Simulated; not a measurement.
## TaC under a change: 0.9 GPa

Start from TaC in the rock salt structure (space group Fm-3m, No. 225; a = 4.4758 Å).

One thing is altered: cell and atoms relaxed at P = 0.9 GPa.

The values are results of PBE, no SOC, not measurements. Γ-centred 18×18×18 mesh, Fermi–Dirac width 0.05 eV.

| quantity | base | changed | shift |
|---|---|---|---|
| volume per atom | 11.21 Å³ | 11.18 Å³ | -0.03 Å³ |
| lattice parameter a | 4.476 Å | 4.472 Å | -0.004 Å |
| shortest interatomic distance | 2.238 Å | 2.236 Å | -0.002 Å |
| enthalpy H = E + PV relative to the base's energy | – | +0.06 eV/atom | – |
| band gap | zero | zero | – |

Relaxations can't break the symmetry they start with, and stability was not tested.
